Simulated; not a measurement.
System: MoPt₂ (Immm, No. 71). Method: r²SCAN-D4 (plane waves, PAW).

Settings: plane-wave cutoff 560 eV, 24×24×24 k mesh, Fermi–Dirac smearing 0.05 eV, no spin polarisation, scalar-relativistic PAW data made under PBE.

Results at a series of volumes:

```csv
V (Å³/atom),E − E_lowest (meV/atom),P (GPa)
14.400,24.47,13.61
14.700,5.87,6.40
15.000,0.00,0.00
15.300,5.42,-5.67
15.600,20.85,-10.70
```

### Question
Estimate the bulk modulus and its pressure derivative from these points.

### Answer
V0 = 15.000 Å³/atom, B0 = 301 GPa, B′ = 5.0 (fit to the energies at full precision).

Shape and atoms are relaxed at each volume.

Note: the relaxation could not lower the start's symmetry, so the cell can be a saddle point above a distorted one.

Spin–orbit coupling is not included.

The computed numbers hold no vibrational or temperature effects.
